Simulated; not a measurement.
Some atoms of an NVE trajectory of CdTe (zinc blende), cell Cd32Te32, started from the crystal [in the run: it stayed crystalline; mean temperature 961 K (target 1020 K); density 5.32 g/cm³, volume +10 % from the start crystal's]; time step 4.0 fs, velocity Verlet. These are PBE, large-core Te (plane waves, PAW) values and carry that method's errors. On the run's last frame a denser k-mesh moved the forces by 0.022 eV/Å rms, the static pressure by -0.20 GPa and the free energy by -26 meV/atom, which is about how far such values are converged.

```json
[
 {"atom": "Te8", "mass (u)": "127.600", "x y z (Å)": "4.55662 4.93376 4.75543", "v (Å/fs)": "0.000018 0.000794 -0.002142", "F (eV/Å)": "0.6202 0.1045 0.7788"},
 {"atom": "Cd20", "mass (u)": "112.414", "x y z (Å)": "3.77228 9.78126 0.05409", "v (Å/fs)": "0.004903 0.000542 -0.000792", "F (eV/Å)": "1.2640 1.1842 1.6567"},
 {"atom": "Te31", "mass (u)": "127.600", "x y z (Å)": "5.44332 8.44127 8.66277", "v (Å/fs)": "0.001128 0.000504 -0.000763", "F (eV/Å)": "-0.8076 -0.4695 -0.7572"},
 {"atom": "Cd36", "mass (u)": "112.414", "x y z (Å)": "10.15819 2.53002 -0.68381", "v (Å/fs)": "0.003868 0.000537 0.004674", "F (eV/Å)": "1.2464 1.1252 1.5111"}
]
```

Give their positions one step later.

x' = x + vΔt + FΔt²/(2m), with 1 eV/(Å·u) = 0.0096485 Å/fs².
```json
[
 {"atom": "Te8", "x' y' z' (Å)": "4.55706 4.93700 4.74734"},
 {"atom": "Cd20", "x' y' z' (Å)": "3.79276 9.78424 0.05206"},
 {"atom": "Te31", "x' y' z' (Å)": "5.44735 8.44300 8.65926"},
 {"atom": "Cd36", "x' y' z' (Å)": "10.17452 2.53294 -0.66407"}
]
```
